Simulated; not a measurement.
A computed series for CsSnI3: response to strain

The parent structure is CsSnI₃ in the cubic perovskite structure (space group Pm-3m, No. 221; a = 6.2713 Å). Axes: x, y, z lie along the cube axes.

Strains are applied to the cell and any free atomic positions relax; under biaxial strain the out-of-plane vector relaxes too.

Level of theory: PBE (plane waves to 420 eV, PAW, without spin-orbit coupling).

Notes on the quantities. pressure: mean of the normal stresses, compression positive.

```csv
case,space group,shortest interatomic distance,pressure
base,Pm-3m (No. 221),3.136 Å,0.1 GPa
"biaxial strain −4.51 %, plane normal [001], relaxed out of plane",P4/mmm (No. 123),2.994 Å,1.7 GPa
"biaxial strain −2.15 %, plane normal [001], relaxed out of plane",P4/mmm (No. 123),3.068 Å,0.73 GPa
"biaxial strain +1.61 %, plane normal [001], relaxed out of plane",P4/mmm (No. 123),3.130 Å,-0.33 GPa
isotropic strain −3.29 %,Pm-3m (No. 221),3.033 Å,2.1 GPa
uniaxial strain ε_yy = +1.80 %,P4/mmm (No. 123),3.136 Å,-0.15 GPa
tensor shear ε_xy = −3.01 %,Cmmm (No. 65),3.136 Å,0.12 GPa
```

A case with no gap was solved on a k-mesh chosen for an insulator, which is coarse for it. Stability against distortions was not tested. The final runs are not spin-polarised. Many cubic perovskites are stable only at high temperature; tilts and polar distortions were not tested.

The program is a code for electronic structure.
